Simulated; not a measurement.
**Worked sum: energy change on adding 4 H to slab B from H2 (gas)**

Consider the energy change on adding 4 H to slab B from H2 (gas). Reaction: cell B + 2 H2 (gas) → cell A. The sign is products less reactants.

A: a slab of Y5Si3 (P6₃/mcm) cut along (0001), 42 atoms, hexagonal cell of 8.45 Å (61.9 Å²), symmetry P-62m within 0.02 Å, 12.4 Å thick under 16 Å of vacuum, in-plane vectors held at the crystal's; planes from bottom to top: Y3Si3 | Y2 | H | Y3Si3 | Y2H | Y3Si3 | Y2H | Y3Si3 | H | Y2 | Y3Si3; added, foreign or displaced atoms, within the planes: two times H bound to 6 Y at 2.40–2.95 Å; two times H bound to 6 Y at 2.53–2.72 Å; the host is a cell whose start was taken from, or built on, an entry of a structure database, and that this text hasn't matched to a measured one; against B it holds 4 H more, all of them inside the slab, below its outer Y3Si3 planes. Spin state of A with PBE: no moments.

B: a slab of Y5Si3 (P6₃/mcm) cut along (0001), 38 atoms, hexagonal cell of 8.45 Å (61.9 Å²), symmetry P-62m within 0.02 Å, 12.5 Å thick under 16 Å of vacuum, in-plane vectors held at the crystal's; planes from bottom to top: Y3Si3 | Y2 | Y3Si3 | Y2 | Y3Si3 | Y2 | Y3Si3 | Y2 | Y3Si3; all atoms within 0.5 Å of the crystal's sites, so no reconstruction; the host is a cell whose start was taken from, or built on, an entry of a structure database, and that this text hasn't matched to a measured one; spin state with PBE: no moments.

Method: PAW, neutral cells at 0 K with nuclei at rest, on structures from PBE. The program runs with its default PAW set. Other levels take these structures. The lattices are those relaxed with PBE, so at other levels the solids can be strained, which adds to the spread. Larger cells are relaxed from a start prepared with the learned potential CHGNet, on a coarser mesh till forces fall under 0.03 eV/Å, which some starts already meet. A dispersion term (D3(BJ), or D4 for r2SCAN) was computed beside these levels and is taken off wherever the name lacks it. The PAW files were made for PBE and serve at the other functionals too. Space groups of crystals are read within 0.01 Å. Cell A has symmetry P-62m within 0.02 Å and got no random move, so less symmetric positions, which may lie lower, weren't tried.

Total energies of the cells in eV, at zero smearing width. They compare only within one column; the weights balance every element.

| cell | atoms | weight | PBE | LDA |
|---|---|---|---|---|
| A: Y5Si3(0001) slab with 4 H | 42 | +1 | -98143.64347 | -95363.77342 |
| B: Y5Si3(0001) slab | 38 | −1 | -98076.63117 | -95297.03804 |
| H2 (gas) | 2 | −2 | -31.74439 | -30.95270 |

PBE: (-98143.64347) − (-98076.63117) − 2 × (-31.74439) = -3.524 eV.

LDA: (-95363.77342) − (-95297.03804) − 2 × (-30.95270) = -4.830 eV.

What follows from the PBE value: Per mole of the reaction as written, -3.524 eV × 96.485 = -340.0 kJ.
